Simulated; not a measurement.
Data:

```xyz
2
Lattice="4.3386 0.0000 0.0000 2.1693 3.7574 0.0000 2.1693 -1.2525 3.6076" Properties=species:S:1:pos:R:3 pbc="T T T"
Ga     0.0000     0.0000     0.0091
Sb     4.3386     0.0000     2.6966
```

No spin polarisation.

Method: PBE, PAW, cutoff 420 eV, no spin-orbit coupling. Settings: 13×13×13 k-points, 0.05 eV Fermi–Dirac smearing.

Q: Predict the band gap, space group and pressure.

A: The band gap is zero and the space group is R3m (No. 160). The pressure (mean of the normal stresses, compression positive) is 0.9 GPa.

Spin-orbit coupling, missing from the scalar runs, can matter with Sb. The cells carry an imposed strain or load. Whether these cells are dynamically stable was not tested. All final runs are without spin polarisation. The cell was made from GaSb in the zinc blende structure (space group F-43m, No. 216) by this change: biaxial strain −1.25 %, plane normal [111], relaxed out of plane. The zero or small gap of GaSb can change with the level of theory.
